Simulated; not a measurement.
Start from a 10-atom supercell of LiNbO₃ (space group R3c, No. 161; a = 5.137 Å, c = 13.885 Å (hexagonal axes)) at its relaxed geometry.

Level of theory: r2SCAN (PAW; 500 eV plane waves; no SOC).

One neutral defect a cell, atoms relaxed at fixed cell.

One change was made to it. Results:

The largest displacement of a host atom from its site in the perfect cell comes out as 0.12 Å; the pressure goes from zero to -7.2 GPa.

### Question
What was done to the base?
A. Cu on a Nb site
B. H interstitial (started 1.74 Å from the nearest host atom)
C. Nb on a Li site (antisite)

### Answer
A, Cu on a Nb site. For comparison, the pressure in the other runs: Nb on a Li site (antisite) gives 9.5 GPa; H interstitial (started 1.74 Å from the nearest host atom) gives 1.7 GPa.

In so small a cell the defect repeats every few ångströms: this is an ordered compound, not a dilute defect. With Cu on a Nb site, local moments remain (about 0.58 μB on Cu; absolute moment 2.3 μB per cell) but cancel to no net moment; another magnetic solution may exist. No Hubbard U is applied and the magnetic state is the run's own (Li2NbCuO6 without a net moment); small cells can't hold the antiferromagnetic order that many such compounds have, so gaps and moments can be off.
